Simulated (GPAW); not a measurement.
Worked example: self-consistent single point of MnF2 (P4_2/mnm, 6 atoms in the cell) in GPAW.

Level of theory: PBE, GPAW PAW datasets PBE (gpaw-data 1.0.1) (plane waves; GPAW 25.7.0).

The change in words: lattice scaled by 0.98. Reference geometry:
```
CELL_PARAMETERS angstrom
      4.92082     0.00000     0.00000
      0.00000     4.92082     0.00000
      0.00000     0.00000     3.34287
ATOMIC_POSITIONS crystal
  Mn 0.50000 0.50000 0.50000
  Mn 0.00000 0.00000 0.00000
  F  0.69517 0.69517 0.00000
  F  0.30483 0.30483 0.00000
  F  0.80483 0.19517 0.50000
  F  0.19517 0.80483 0.50000
```
Moments meant for the start (each program seeds them in its own way; μB, in the order of the atoms Mn Mn F F F F): 4.0 4.0 0.0 0.0 0.0 0.0.

Reference input (self-consistent single point, DFT PBE, plane waves, GPAW PAW datasets PBE (gpaw-data 1.0.1)): spinpol = true; mode = pw; ecut = 900 eV; xc = PBE; kpts = 4 4 5; mesh shift (steps) = 0 0 0; occupations.name = fermi-dirac; occupations.width = 0.05 eV; nbands = -8; convergence.density = 1e-05 e/electron; convergence.energy = 1e-05 eV/electron; convergence.bands = -6. This run's input differs from it in these lines:

```diff
@@ -5,11 +5,11 @@
 atoms = Atoms(['Mn', 'Mn', 'F', 'F', 'F', 'F'],
-              cell=[[4.920816, 0.000000, 0.000000],
-                    [0.000000, 4.920816, 0.000000],
-                    [0.000000, 0.000000, 3.342872]],
-              positions=[[2.460408, 2.460408, 1.671436],
+              cell=[[4.822400, 0.000000, 0.000000],
+                    [0.000000, 4.822400, 0.000000],
+                    [0.000000, 0.000000, 3.276015]],
+              positions=[[2.411200, 2.411200, 1.638008],
                          [0.000000, 0.000000, 0.000000],
-                         [3.420804, 3.420804, 0.000000],
-                         [1.500012, 1.500012, 0.000000],
-                         [3.960420, 0.960396, 1.671436],
-                         [0.960396, 3.960420, 1.671436]],
+                         [3.352388, 3.352388, 0.000000],
+                         [1.470012, 1.470012, 0.000000],
+                         [3.881212, 0.941188, 1.638008],
+                         [0.941188, 3.881212, 1.638008]],
               pbc=True)
```

Output (repeated stretches shortened):

```
     iter     time        total  log10-change:  magmom
                         energy   eigst   dens
iter:   1 --:--:--   -41.435893   +0.17           +8.0036
iter:   2 --:--:--   -41.564410   -0.81  -1.22    +9.4011
iter:   3 --:--:--   -40.206584   -0.67  -1.26    +10.0040
iter:   4 --:--:--   -40.180819   -1.61  -1.55    +10.0576
iter:   5 --:--:--   -40.364734   -1.48  -1.67    +10.0211
   [... 2 lines left out ...]
iter:   8 --:--:--   -40.238529   -2.31  -2.39    +10.0015
iter:   9 --:--:--   -40.243026   -2.95  -3.16    +10.0015
iter:  10 --:--:--   -40.238277   -3.26  -2.61    +10.0005
   [... lines left out ...]
iter:  16 --:--:--   -40.238287c  -6.66  -4.25    +10.0000
iter:  17 --:--:--   -40.238288c  -7.38  -4.21    +10.0000
iter:  18 --:--:--   -40.238282c  -6.36  -4.18    +10.0000
iter:  19 --:--:--   -40.238282c  -7.54c -4.39    +10.0000
iter:  20 --:--:--   -40.238282c  -7.42c -4.42    +10.0000
iter:  21 --:--:--   -40.238283c  -6.79  -4.49    +10.0000
iter:  22 --:--:--   -40.238283c  -8.11c -4.56    +10.0000
iter:  23 --:--:--   -40.238283c  -7.68c -4.59    +10.0000
iter:  24 --:--:--   -40.238283c  -8.06c -4.66    +10.0000
iter:  25 --:--:--   -40.238283c  -7.11  -4.70    +10.0000
iter:  26 --:--:--   -40.238283c  -8.66c -5.11c   +10.0000
Converged after 26 iterations.

Dipole moment: (-0.000000, -0.000000, 0.000008) |e|*Ang

Total magnetic moment: (0.000000, 0.000000, 10.000000)
Local magnetic moments:
   0 Mn ( 0.000000,  0.000000,  4.481600)
   1 Mn ( 0.000000,  0.000000,  4.481600)
   2 F  ( 0.000000,  0.000000,  0.090756)
   3 F  ( 0.000000,  0.000000,  0.090756)
   4 F  ( 0.000000,  0.000000,  0.090756)
   5 F  ( 0.000000,  0.000000,  0.090756)

Energy contributions relative to reference atoms: (reference = -73884.499286)

Kinetic:        +71.346759
Potential:      -61.542893
External:        +0.000000
XC:             -50.270358
Entropy (-ST):   -0.000003
Local:           +0.228210
SIC:             +0.000000
--------------------------
Free energy:    -40.238284
Extrapolated:   -40.238283

Spin contamination: 0.000454 electrons
Showing only first 2 kpts
   [... lines left out ...]
Fermi level: 5.12926
Gap: 0.843 eV
   [... lines left out ...]
  0 Mn    0.00000    0.00000    0.00000
  1 Mn    0.00000    0.00000    0.00000
  2 F     0.03989    0.03989    0.00000
  3 F    -0.03989   -0.03989    0.00000
  4 F    -0.03989    0.03989    0.00000
  5 F     0.03989   -0.03989    0.00000

Stress tensor:
    -0.042418     0.000000     0.000000
     0.000000    -0.042418     0.000000
     0.000000     0.000000    -0.052275
Stress (GPa, Voigt): [-6.7962 -6.7962 -8.3754  0.      0.      0.    ]
```

The run converged in 26 iterations. GPAW prints stress with tension positive. Against the reference run the free energy goes up by 26.4 meV/atom, the largest force goes from 0.010 to 0.056 eV/Å, the gap on the mesh goes from 0.964 to 0.843 eV and the size of the net moment stays at 1.67 μB/atom.

At such cutoffs GPAW's stress carries a finite-basis (Pulay) error, which enters relaxed cells too; its log prints stress with tension positive.

The starting cell comes from a database of computed structures (which also holds hypothetical and non-ambient phases and stackings), without a prior relaxation at this level. Its lattice was rescaled by a random factor within 2.5 % of one. For this run, on top of that: lattice scaled by 0.98. Both runs are ferromagnetic, as set by the typed start. Rutile MnF2 is an antiferromagnet in its ground state, so the gap and energies here belong to a different magnetic order.

Cost on one core of a shared machine: roughly 5 min.
